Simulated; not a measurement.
The reference is a 24-atom supercell of CdS in the wurtzite structure (space group P6_3mc, No. 186; a = 4.1238 Å, c = 6.7116 Å) at its relaxed geometry.

Calculations: PBEsol, no spin-orbit coupling, earlier PAW set.

Base values:

| Quantity | Value |
|---|---|
| Gap of the supercell | 1.09 eV |

Perturbation: one H atom is added in an open site, starting 2.29 Å from the nearest host atom, atoms relaxed at fixed cell, starting from a slightly rattled geometry.

### Question
What does the calculation give for the final site of the added atom and gap of the supercell after the change?

### Answer
The final site of the added atom amounts to 2 Cd at 2.08–2.25 Å (bent); the gap of the supercell drops by 0.85 eV (1.09 eV → 0.24 eV).

CdS itself is non-magnetic; the moment comes from the odd electron that H brings. The site is the local minimum reached from this start, and other sites can lie lower. The gap after the change is taken between the highest filled and lowest empty levels of the defect cell, defect levels included, so it isn't the gap of the CdS host. In so small a cell the defect repeats every few ångströms: this is an ordered compound, not a dilute defect. Where the two band edges lie in opposite spin channels, the gap is a spin-flip gap. The defect cell is spin-polarised and ends with 1.0 μB.
